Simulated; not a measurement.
## Mg2Si: carrier doping

The parent structure is Mg₂Si (space group Fm-3m, No. 225).

```yaml
crystal:
  lattice:
    - [0.00000, 3.16907, 3.16907]
    - [3.16907, 0.00000, 3.16907]
    - [3.16907, 3.16907, 0.00000]
  atoms:
    - { symbol: Si, position: [0.00000, 0.00000, 0.00000] }
    - { symbol: Mg, position: [0.25000, 0.25000, 0.25000] }
    - { symbol: Mg, position: [0.75000, 0.75000, 0.75000] }
```

Carriers are added at fixed cell with a uniform background; the Fermi–Dirac width is that of 300 K.

Level of theory: r2SCAN, no spin-orbit coupling.

Notes on the quantities. Fermi level from band edge: Fermi level relative to the doped band's edge (positive inside the band; to 0.05 eV).

| change | Fermi level from band edge | gap between the host's bands |
|---|---|---|
| undoped | – | 0.45 eV |
| electrons 1.5×10^21 cm⁻³ | +0.50 eV | 0.43 eV |
| electrons 2.0×10^21 cm⁻³ | +0.55 eV | 0.42 eV |
| electrons 7.0×10^21 cm⁻³ | (withheld) | (withheld) |
| holes 1.5×10^21 cm⁻³ | +0.25 eV | 0.50 eV |
| holes 2.0×10^21 cm⁻³ | +0.30 eV | 0.52 eV |
| holes 7.0×10^21 cm⁻³ | +0.65 eV | 0.69 eV |

What belongs in the blanks?


- electrons 7.0×10^21 cm⁻³, Fermi level from band edge: +1.05 eV
- electrons 7.0×10^21 cm⁻³, gap between the host's bands: 0.36 eV

Carriers are added with a uniform compensating background; total energy and stress of such cells depend on the potential's zero and are not compared; many-body gap narrowing is missing at this level. Semilocal Kohn–Sham gaps tend to fall short of experiment. Stability against distortions was not tested.
